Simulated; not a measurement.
The reference is ZnSe in the zinc blende structure (space group F-43m, No. 216; a = 5.7330 Å).

(Cell as relaxed with PBE.)

Levels (PAW): PBE (420 eV, spin-orbit coupling left out); PBEsol (420 eV, scalar-relativistic without spin-orbit coupling).

Each level relaxes its own structure.

```tsv
base	PBE	PBEsol
volume per atom	23.55 Å³	22.35 Å³
lattice parameter a	5.733 Å	5.634 Å
band gap	1.15 eV	1.24 eV
```

Perturbation: a fraction x = 0.75 of the Zn sites is given to Cd, ordered in a cell of 8 atoms (starting symmetry I-42m) and fully relaxed.

```tsv
quantity	PBE	PBEsol
band gap	0.60 eV	(withheld)
valence-band top at Γ (three highest levels, from the VBM)	0.00, 0.00, -0.02 eV	(withheld)
deviation of the volume from the linear (Vegard-type) interpolation	-0.5 %	(withheld)
```

What does PBEsol give?


- band gap, PBEsol: 0.61 eV
- valence-band top at Γ (three highest levels, from the VBM), PBEsol: 0.00, 0.00, -0.03 eV
- deviation of the volume from the linear (Vegard-type) interpolation, PBEsol: -0.5 %

The two agree on the deviation of the volume from the linear. Neither level is exact; PBEsol is the comparison here, not a measurement.

These are small ordered cells, not random alloys; other orderings at the same x differ. Stability against distortions was not tested.
